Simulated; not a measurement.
System: Rh vacancy in AlRh (Pm-3m) (neutral cell). The step: a nearby Rh atom hops onto the vacant site; the atom moves 3.03 Å along (0.00, 0.00, 1.01) of the unit cell; the moving atom starts with neighbours 4 Al at 2.57, 4 Al at 2.59; Rh at 2.98, 4 Rh at 3.00 Å and ends with 4 Al at 2.57, 4 Al at 2.59; Rh at 2.98, 4 Rh at 3.00 Å. DFT values are from the program (plane-wave PAW, 420 eV unless said) in a cell of 54 host sites, spin-restricted, static, with no finite-size correction. Forms of the defect that were not tried may lie lower. For the PBE band: the saddle point's order was not checked, and it lies on a symmetry element of the cell, where a band can be held.

```json
[
 {"Level": "CHGNet universal potential (has no charge state), its own band", "Forward barrier (eV)": "1.73", "Cost of the band or of the saddle's single point": "-"},
 {"Level": "PBE, a 2×2×2 k-point mesh shifted by half a step, band relaxed", "Forward barrier (eV)": "3.17", "Cost of the band or of the saddle's single point": "about 40 core-minutes (a rough figure)"},
 {"Level": "PBE, a 3×3×3 k-point mesh shifted by half a step, same geometries", "Forward barrier (eV)": "3.19", "Cost of the band or of the saddle's single point": "very roughly 7 core-minutes"},
 {"Level": "r2SCAN at 500 eV, a 2×2×2 k-point mesh shifted by half a step, same geometries", "Forward barrier (eV)": "?", "Cost of the band or of the saddle's single point": "very roughly 6 core-minutes"}
]
```

Question: Fill in the missing entries.

Answer: 
- r2SCAN at 500 eV, a 2×2×2 k-point mesh shifted by half a step, same geometries, Forward barrier (eV): 3.30

The program is a quantum-chemistry and plane-wave code.
